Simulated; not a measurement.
## Band gap of BaO₂ (I4/mmm, No. 139) at several levels of theory

No measured gap is used here.

| level (code) | value (eV) | cell (Å³/atom) |
|---|---|---|
| LDA | 1.93 | 15.43 |
| PBEsol | 2.13 | 16.52 |
| PBEsol+SOC | 2.12 (direct) | 16.52 |
| B3LYP (VWN-RPA form) | [?] | 16.52 |
| HSE06 | 3.72 | 16.55 |
| PBE0 | 4.53 | 16.03 |
| G0W0@HSE06 | 5.21 ± 0.006 | 16.52 |
| G0W0@HSE06+SOC | 5.20 ± 0.006 | 16.52 |
| G0W0@PBEsol | 4.54 ± 0.005 | 16.52 |
| G0W0@PBEsol+SOC | 4.53 ± 0.005 | 16.52 |

Problem. Fill in the missing entries.

Solution. 
- B3LYP (VWN-RPA form), value (eV): 4.31

Computed values are for a static lattice. Spin–orbit coupling is included only where a level's name says +SOC; with heavier elements it mostly lowers gaps and can invert bands.  A ± on a computed value is a rough bar: the spread of its extrapolation, a floor set from checks against published values, or a statistical error. LDA, HSE06, PBE0: the gap is read on the k mesh or supercell of the run alone and can be too large. G0W0@HSE06, G0W0@HSE06+SOC: GW on a hybrid start was not checked against another program. G0W0@HSE06+SOC, G0W0@PBEsol+SOC: spin–orbit coupling enters as the shift of the gap found with a semilocal functional. Values are at the measured cell; LDA at the level's own relaxed cell; HSE06 at the level's own equilibrium cell; PBE0 at the cell relaxed with PBEsol (not the measured cell of the PBEsol row). Cutoffs and k meshes differ between the levels. The program's density-functional and Hartree–Fock values are scalar-relativistic unless marked +SOC, with PAW data made under PBE.
